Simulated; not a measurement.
The reference is CaS in the rock salt structure (space group Fm-3m, No. 225; a = 5.712 Å). Axes: x, y, z lie along the cube axes.

Method: DFT with PBE, PAW potentials and a 420 eV plane-wave cutoff, without spin-orbit coupling.

Base values:

```
Property                                     Value
-----------------------------  -------------------
Valence-band top at Γ          0.00, 0.00, 0.00 eV
Band gap                                   2.38 eV
Pressure                                 -0.01 GPa
Shortest interatomic distance              2.856 Å
```

Modification: compressive biaxial strain of 0.42 % in the plane normal to [111], as in epitaxy on a mismatched substrate; the out-of-plane cell vector and the atoms relax.

Q: What happens to the valence-band top at Γ?

A: The valence-band top at Γ (three highest levels, from the VBM) becomes 0.00, 0.00, -0.04 eV (base: 0.00, 0.00, 0.00 eV).

Q: Predict the new band gap.

A: The band gap shrinks by 0.02 eV (2.38 eV → 2.36 eV).

Q: Predict the new pressure.

A: The pressure (mean of the normal stresses, compression positive) rises by 0.325 GPa to 0.32 GPa.

Q: Estimate the effect on the shortest interatomic distance.

A: The shortest interatomic distance drops by 0.005 Å, from 2.856 Å to 2.851 Å.

Gaps are Kohn–Sham eigenvalue differences; semilocal functionals usually give less than the measured gap. No phonon test of stability was made.
